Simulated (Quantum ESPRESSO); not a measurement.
A self-consistent single point of Mo2GaLiO8 (P-1, 24 atoms in the cell) with Quantum ESPRESSO

Level of theory: LDA (PZ), GBRV 1.5 ultrasoft (LDA) pseudopotentials (plane waves; Quantum ESPRESSO 7.5).

This input was run:

```fortran
&control
   calculation = 'scf',
   prefix = 'LiGa(MoO4)2',
   outdir = './tmp',
   pseudo_dir = './',
   tprnfor = .true.,
   tstress = .true.,
/
&system
   ibrav = 0,
   celldm(1) = 12.7685317145,
   nat = 24,
   ntyp = 4,
   ecutwfc = 50,
   ecutrho = 400,
   occupations = 'smearing',
   smearing = 'mp',
   degauss = 0.0036749,
/
&electrons
   conv_thr = 1.0d-10,
/
ATOMIC_SPECIES
Mo    95.9500  mo_lda_v1.uspp.F.UPF
Ga    69.7230  ga_lda_v1.4.uspp.F.UPF
Li     6.9400  li_lda_v1.4.uspp.F.UPF
O     15.9990  o_lda_v1.2.uspp.F.UPF
CELL_PARAMETERS alat
   1.0000000000     0.0000000000     0.0000000000
  -0.2777556766     1.0185858250     0.0000000000
  -0.3806754542    -0.1216741732     1.0028460151
ATOMIC_POSITIONS crystal
Mo    0.3306300000    0.5752300000    0.2913800000
Mo    0.6693700000    0.4247700000    0.7086200000
Mo    0.8215000000    0.9649300000    0.2180000000
Mo    0.1785000000    0.0350700000    0.7820000000
Ga    0.4026700000    0.0992600000    0.3199700000
Ga    0.5973300000    0.9007400000    0.6800300000
Li    0.7710000000    0.4480000000    0.2679000000
Li    0.2290000000    0.5520000000    0.7321000000
O     0.4190000000    0.8422000000    0.3865000000
O     0.5810000000    0.1578000000    0.6135000000
O     0.2492000000    0.5715000000    0.0399000000
O     0.7508000000    0.4285000000    0.9601000000
O     0.0929000000    0.4831000000    0.3369000000
O     0.9071000000    0.5169000000    0.6631000000
O     0.4794000000    0.3815000000    0.3496000000
O     0.5206000000    0.6185000000    0.6504000000
O     0.6875000000    0.1321000000    0.2738000000
O     0.3125000000    0.8679000000    0.7262000000
O     0.7610000000    0.9587000000    0.9606000000
O     0.2390000000    0.0413000000    0.0394000000
O     0.7163000000    0.7258000000    0.2614000000
O     0.2837000000    0.2742000000    0.7386000000
O     0.1128000000    0.0500000000    0.3484000000
O     0.8872000000    0.9500000000    0.6516000000
K_POINTS automatic
4 3 3  1 1 1
```

The program printed (abridged):

```
     Message from routine setup:
     using ibrav=0 with symmetry is DISCOURAGED, use correct ibrav instead
     G-vector sticks info
     --------------------
     sticks:   dense  smooth     PW     G-vecs:    dense   smooth      PW
     Sum        5283    2635    723               287257   101535   14601

     bravais-lattice index     =            0
     lattice parameter (alat)  =      12.7685  a.u.
     unit-cell volume          =    2126.4480 (a.u.)^3
     number of atoms/cell      =           24
     number of atomic types    =            4
     number of electrons       =       196.00
     number of Kohn-Sham states=          118
     kinetic-energy cutoff     =      50.0000  Ry
     charge density cutoff     =     400.0000  Ry
     scf convergence threshold =      1.0E-10
     mixing beta               =       0.7000
     number of iterations used =            8  plain     mixing
     Exchange-correlation= SLA  PZ   NOGX NOGC
                           (   1   1   0   0   0   0   0)

     crystal axes: (cart. coord. in units of alat)
               a(1) = (   1.000000   0.000000   0.000000 )
               a(2) = (  -0.277756   1.018586   0.000000 )
               a(3) = (  -0.380675  -0.121674   1.002846 )

     reciprocal axes: (cart. coord. in units 2 pi/alat)
               b(1) = (  1.000000  0.272688  0.412680 )
               b(2) = ( -0.000000  0.981753  0.119115 )
               b(3) = (  0.000000 -0.000000  0.997162 )

     ./mo_lda_v1.uspp.F.UPF
     Pseudo is Ultrasoft + core correction, Zval = 14.0
     Using radial grid of  889 points,  6 beta functions with:
     Q(r) pseudized with  6 coefficients,  rinner =    1.000   1.000   1.000
                                                       1.000   1.000

     ./ga_lda_v1.4.uspp.F.UPF
     Pseudo is Ultrasoft + core correction, Zval = 19.0
     Using radial grid of  871 points,  6 beta functions with:
   [... lines left out ...]
        17        O      tau(  17) = (   0.5465795   0.1012408   0.2745792  )
        18        O      tau(  18) = (  -0.2050107   0.7956709   0.7282668  )
        19        O      tau(  19) = (   0.1290388   0.8596380   0.9633339  )
        20        O      tau(  20) = (   0.2125301   0.0372736   0.0395121  )
        21        O      tau(  21) = (   0.4151964   0.7074840   0.2621439  )
        22        O      tau(  22) = (  -0.0736275   0.1894277   0.7407021  )
        23        O      tau(  23) = (  -0.0337151   0.0085380   0.3493916  )
        24        O      tau(  24) = (   0.3752840   0.8883736   0.6534545  )

     number of k points=    18  Methfessel-Paxton smearing, width (Ry)=  0.0037
                       cart. coord. in units 2pi/alat
        k(    1) = (   0.1250000   0.1977115   0.2376312), wk =   0.1111111
        k(    2) = (   0.1250000   0.1977115  -0.4271435), wk =   0.1111111
        k(    3) = (   0.1250000   0.1977115  -0.0947562), wk =   0.1111111
   [... 15 lines left out ...]

     Dense  grid:   287257 G-vectors     FFT dimensions: (  81,  90,  90)

     Smooth grid:   101535 G-vectors     FFT dimensions: (  60,  64,  64)

     Initial potential from superposition of free atoms

     starting charge     193.0951, renormalised to     196.0000
     Self-consistent Calculation

     iteration #  1     ecut=    50.00 Ry     beta= 0.70
     Davidson diagonalization with overlap
     ethr =  1.00E-02,  avg # of iterations =  2.0

     negative rho (up, down):  4.326E-03 0.000E+00

     total energy              =   -1927.81576599 Ry
     estimated scf accuracy    <      11.08184439 Ry

     iteration #  2     ecut=    50.00 Ry     beta= 0.70
     Davidson diagonalization with overlap
     ethr =  5.65E-03,  avg # of iterations =  4.1

     negative rho (up, down):  1.427E-04 0.000E+00

     total energy              =   -1922.03953395 Ry
     estimated scf accuracy    <      76.92473380 Ry

     iteration #  3     ecut=    50.00 Ry     beta= 0.70
     Davidson diagonalization with overlap
     ethr =  5.65E-03,  avg # of iterations =  3.8

     negative rho (up, down):  2.663E-04 0.000E+00

     total energy              =   -1933.96454257 Ry
     estimated scf accuracy    <       3.40159795 Ry

   [... 14 blocks of this kind left out ...]

     iteration # 18     ecut=    50.00 Ry     beta= 0.70
     Davidson diagonalization with overlap
     ethr =  8.00E-13,  avg # of iterations =  2.3

     negative rho (up, down):  1.291E-03 0.000E+00

     total energy              =   -1934.28672983 Ry
     estimated scf accuracy    <          1.7E-09 Ry

     iteration # 19     ecut=    50.00 Ry     beta= 0.70
     Davidson diagonalization with overlap
     ethr =  8.00E-13,  avg # of iterations =  2.0

     negative rho (up, down):  1.291E-03 0.000E+00
     End of self-consistent calculation

          k = 0.1250 0.1977 0.2376 ( 12718 PWs)   bands (ev):

   -86.9437 -86.9437 -86.9330 -86.9326 -86.9200 -86.9199 -56.1398 -56.1393
   -56.0849 -56.0819 -36.7708 -36.7702 -30.5414 -30.5359 -30.5220 -30.5195
   -30.4999 -30.4897 -30.4545 -30.4527 -30.4328 -30.4016 -30.2978 -30.2894
   -12.8866 -12.0967 -11.9672 -11.7529 -11.6780 -11.5921 -11.5612 -11.4310
   -11.3199 -11.2521 -11.1222 -11.0186 -10.8668 -10.8203 -10.7209 -10.7098
    -7.9038  -7.8619  -7.8419  -7.8175  -7.8162  -7.7978  -7.7730  -7.6865
    -7.5858  -7.4292  -1.8254  -1.4751  -0.4476  -0.4047  -0.3316   0.0646
     0.1100   0.2917   0.5206   0.6288   0.7556   0.9074   1.0314   1.0388
     1.1368   1.3344   1.3801   1.4166   1.5691   1.6405   1.7675   1.8959
     2.1210   2.2973   2.5147   2.6682   2.8209   2.8753   3.0031   3.0508
     3.1593   3.2078   3.2571   3.4201   3.4605   3.5533   3.6570   3.7261
     3.8199   3.8935   3.9524   4.0579   4.0838   4.2465   4.2654   4.3285
     4.3739   4.4433   8.0323   8.3731   8.5266   8.5726   8.7473   8.8480
     8.8592   8.9876   9.0738   9.1471  10.0297  10.2083  10.2469  10.2909
    10.4855  10.6049  10.9061  11.1209  11.3512  11.6084

          k = 0.1250 0.1977-0.4271 ( 12703 PWs)   bands (ev):

   -86.9437 -86.9436 -86.9330 -86.9326 -86.9200 -86.9199 -56.1397 -56.1393
   -56.0849 -56.0819 -36.7708 -36.7702 -30.5414 -30.5358 -30.5214 -30.5201
   -30.4999 -30.4898 -30.4550 -30.4521 -30.4326 -30.4018 -30.2978 -30.2893
   -12.8615 -12.1030 -11.9498 -11.7779 -11.7030 -11.5826 -11.5758 -11.4022
   -11.3260 -11.2680 -11.0908 -11.0710 -10.8570 -10.8291 -10.7146 -10.6947
    -7.9033  -7.8619  -7.8410  -7.8183  -7.8161  -7.7972  -7.7726  -7.6868
    -7.5934  -7.4292  -1.7113  -1.5723  -0.4306  -0.4034  -0.2322   0.1406
     0.3324   0.4514   0.6123   0.6514   0.7255   0.7876   0.9218   0.9639
     1.2291   1.2391   1.3478   1.4080   1.4893   1.6819   1.7158   1.7736
     1.9198   2.3418   2.4208   2.6131   2.7118   2.7612   2.8665   3.0771
     3.1834   3.2486   3.3074   3.4126   3.4960   3.6070   3.6750   3.7179
   [... lines left out ...]
     the Fermi energy is     6.2408 ev
!    total energy              =   -1934.28672983 Ry
   [... lines left out ...]
     atom   13 type  4   force =    -0.00070637    0.00101757   -0.00245765
     atom   14 type  4   force =     0.00070637   -0.00101757    0.00245765
     atom   15 type  4   force =    -0.00547950    0.00490618    0.00445158
     atom   16 type  4   force =     0.00547950   -0.00490618   -0.00445158
     atom   17 type  4   force =     0.00347045   -0.01114771   -0.00085282
     atom   18 type  4   force =    -0.00347045    0.01114771    0.00085282
     atom   19 type  4   force =    -0.00421599   -0.00377497    0.00974394
     atom   20 type  4   force =     0.00421599    0.00377497   -0.00974394
     atom   21 type  4   force =    -0.00152706    0.01122118   -0.00131981
     atom   22 type  4   force =     0.00152706   -0.01122118    0.00131981
     atom   23 type  4   force =    -0.00099522   -0.00160661   -0.00431782
     atom   24 type  4   force =     0.00099522    0.00160661    0.00431782

     Total force =     0.051698     Total SCF correction =     0.000029

     negative rho (up, down):  1.291E-03 0.000E+00
          total   stress  (Ry/bohr**3)                   (kbar)     P=      -54.80
  -0.00035141   0.00001696   0.00001218          -51.69        2.50        1.79
   0.00001696  -0.00035840   0.00000725            2.50      -52.72        1.07
   0.00001218   0.00000725  -0.00040785            1.79        1.07      -60.00

   JOB DONE.
```

The run converged in 19 iterations.

The starting cell comes from a database of published, mostly measured structures (it also holds non-ambient and calculated ones), without a prior relaxation at this level. Its lattice was rescaled by a random factor within 2.5 % of one. With a pressure of about -5 GPa the cell is away from its equilibrium volume at this level.

Cost on one core of a shared machine: roughly 30 min.
